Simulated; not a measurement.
Unnamed-code run on SnSe (rock-salt phase, not the layered ground state; I4mm since one atom is displaced, 2 atoms in the cell): self-consistent single point.

Method: LDA (PW92), default PAW files made with PBE (plane waves; the unnamed code).

The change in words: lattice scaled by 0.98; kpoints.mp_grid.grid: 7 7 7 → 19 19 19. Reference geometry:
```
SnSe
1.0
    0.00000     3.00140     3.00140
    3.00140     0.00000     3.00140
    3.00140     3.00140     0.00000
Sn Se
1 1
Cartesian
  0.00000   0.00000   0.05000
  3.00140   3.00140   3.00140
```

Reference input (self-consistent single point, DFT, LDA (PW92), plane waves, default PAW files made with PBE): basis.ecutwfc = 420 eV; kpoints.mp_grid.grid = 7 7 7; hamiltonian.xc = lda; hamiltonian.pseudopotentials = {kind: paw} (the program's default PAW files); scf.occupations.method = fermi_dirac; scf.occupations.width = 0.136 eV. This run's input differs from it in these lines:

Unnamed-code input:
```diff
@@ -2,5 +2,5 @@
   lattice:
-    - [0.000000, 3.001404, 3.001404]
-    - [3.001404, 0.000000, 3.001404]
-    - [3.001404, 3.001404, 0.000000]
+    - [0.000000, 2.941376, 2.941376]
+    - [2.941376, 0.000000, 2.941376]
+    - [2.941376, 2.941376, 0.000000]
   atoms:
@@ -11,3 +11,3 @@
 kpoints:
-  mp_grid: { grid: [7, 7, 7] }
+  mp_grid: { grid: [19, 19, 19] }
 hamiltonian:
```

Output, abridged:

```
SCF iter   1: F=—  HF=-11263.656100 eV  |F-HF|=—  |Δ(HF+E_count)|=         —  Δρ=5.36e-3  dr2=7.52e-3  ethr=1.77e-3  ⟨swp⟩=5.3  Hψ=49618  notcnv=0
all-band conjugate gradients solve this SCF's bands
preconditioner: auto → Kerker (q_TF=auto, 2.498 Å⁻¹)
SCF iter   2: F=—  HF=-11263.652092 eV  |F-HF|=—  |Δ(HF+E_count)|=   4.01e-3  Δρ=2.84e-3  dr2=2.31e-3  ethr=2.51e-5  ⟨swp⟩=2.5  Hψ=19574  notcnv=0
SCF iter   3: F=—  HF=-11263.651243 eV  |F-HF|=—  |Δ(HF+E_count)|=   8.48e-4  Δρ=5.30e-4  dr2=1.90e-4  ethr=7.71e-6  ⟨swp⟩=2.0  Hψ=13200  notcnv=0
SCF iter   4: F=—  HF=-11263.651184 eV  |F-HF|=—  |Δ(HF+E_count)|=   5.91e-5  Δρ=1.24e-4  dr2=4.04e-6  ethr=6.35e-7  ⟨swp⟩=2.0  Hψ=15955  notcnv=0
SCF iter   5: F=—  HF=-11263.651177 eV  |F-HF|=—  |Δ(HF+E_count)|=   6.92e-6  Δρ=4.88e-5  dr2=1.47e-6  ethr=1.35e-8  ⟨swp⟩=2.0  Hψ=18944  notcnv=0
SCF iter   6: F=-11263.651177 eV  HF=-11263.651177 eV  |F-HF|=4.83e-8  |Δ(HF+E_count)|=   5.45e-7  Δρ=1.02e-5  dr2=9.47e-8  ethr=3.33e-10  ⟨swp⟩=4.1  Hψ=56174  notcnv=0
SCF 1 converged in 6 iterations: F = -11263.651177 eV  dr2 = 9.47e-8
Free energy (F): -11263.651177 eV
Internal energy: -11263.636996 eV  (E = F + TS)
E sigma→0 (E₀):  -11263.644087 eV
Entropy (-TS):   -0.014181 eV (-7.090 meV/atom)
Fermi energy:    9.966622 eV
--- Forces (eV/Å), atoms counted from 1 ---
  atom   1  Sn     0.00000000    -0.00000000    -0.02241179
  atom   2  Se     0.00000000     0.00000000     0.02242980
--- Stress (GPa, compression-positive) ---
        0.403760       0.000000       0.000000
        0.000000       0.403760       0.000000
        0.000000       0.000000       0.489111
  P = ⅓ Tr σ = 0.4322 GPa (4.322 kbar)
  The stress holds the Pulay correction. Without it, at fixed plane waves, as pw.x and ABINIT print it: P = 0.4014 GPa
```

The run converged in 6 iterations. Against the reference run the free energy goes down by 8.3 meV/atom, the pressure goes from -2.93 to 0.43 GPa and the largest force goes from 0.009 to 0.022 eV/Å. The force on Sn also changes sign: it pushed the displaced atom further off its site in the reference run and pulls it back here. Lattice and k-mesh changed together, so these two runs don't separate their effects.

The starting cell comes from a database of computed structures (which also holds hypothetical and non-ambient phases and stackings), without a prior relaxation at this level. Its lattice was rescaled by up to half a per cent. One atom was moved a little off its site on purpose. For this run, on top of that: lattice scaled by 0.98. The unnamed code's pressure includes its estimate of the finite-basis (Pulay) stress. A gap is left out here, as mesh or smearing make it unsure.

Cost on one core of a shared machine: roughly 40 s.
